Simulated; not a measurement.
# BaTe, response to strain

The parent structure is BaTe in the rock salt structure (space group Fm-3m, No. 225; a = 7.064 Å). Axes: x, y, z lie along the cube axes.

Strains are applied to the cell and any free atomic positions relax; under biaxial strain the out-of-plane vector relaxes too.

Calculations: PBE (plane waves to 420 eV, PAW, no spin-orbit coupling).

Notes on the quantities. energy relative to the base: free energy F.

| biaxial strain, plane normal [111], relaxed out of plane (%) | energy relative to the base (meV/atom) |
|---|---|
| 0 | 0.0 |
| 0.42 | 0.2 |
| 0.83 | 0.8 |
| 1.25 | 1.9 |
| 1.67 | ? |
| 2.08 | 5.1 |
| 2.5 | 7.3 |

Problem. Fit ΔE = Aε² + Bε³ (ε in %) to the rows shown and predict the withheld row.

Solution. Least squares on the printed values gives A = 1.23 and B = -0.026 meV/atom (largest residual 0.0 meV/atom); this predicts 3.3 meV/atom, and the run gives 3.3 meV/atom, in agreement.

No phonon test of stability was made.

The program is a first-principles code.
